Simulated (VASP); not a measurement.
## AlB2: energy against strain

AlB2 (AlB2 type, P6/mmm, 8.590 Å³/atom and stress up to 0.21 GPa in the relaxed cell, c along z) under an equal strain ε along x and y, with z held. PBE in VASP (plane waves, PAW), 600 eV, 18×18×14 Γ-centred mesh, Methfessel-Paxton smearing 0.10 eV; ions are relaxed, or left where forces stay under 0.02 eV/Å, within the symmetry of each cell.

Here s stands for strain and y for E less E0.

| strain (%) | E less E0 (meV/atom) |
|---|---|
| -3.00 | ? |
| -1.50 | 8.83 |
| -0.50 | 1.02 |
| 0.00 | 0.00 |
| 0.50 | 0.70 |
| 1.00 | 2.99 |
| 1.50 | 6.85 |

Fit y of the 6 rows that show it with a parabola. Least squares gives y = 0.012 - 0.6066·s + 3.4876·s². Residuals (row less fit): 0.061, -0.167, -0.012, 0.119, 0.097, -0.099; standard error 0.148 (degrees of freedom: 3). Twice the quadratic coefficient over the volume, 2 × 3.4876 meV × 10⁴ × 0.1602 / 8.590 Å³, is the elastic constants 2(C11 + C12) = about 1300 GPa.

**Question.** What does the fit predict for y at s = -3.00, and how far is the calculated value from it?

**Answer.** y = 0.012 - 0.6066 × (-3.0) + 3.4876 × (-3.0)² = 33.220 meV/atom. The calculation gives 35.07 meV/atom, 1.850 meV/atom above the prediction (5.3 % of the range of y in the table). The row lies outside the fitted rows, so this is an extrapolation. From the scatter of the fitted rows alone, a prediction at this place has a standard error of 0.573 meV/atom, so the miss is 3.2 times that.

A polynomial of degree 3 through the 10 other runs of the series gives 35.11 there, so most of the miss is curvature that the fit leaves out. In a metal these values are sensitive to mesh and smearing; energies are taken to zero smearing, stresses follow the free energy. For AlB2: the electron count is odd and the run is not spin-polarised, which forces a metal. Rows are the converged runs of the series near zero and its far end, less any whose ions stayed unrelaxed beside relaxed ones; series whose fitted rows scatter by over a few per cent of the range, as at a crossing or softening among them, aren't shown in this form. Most that stay on the fit to the last digits aren't either.
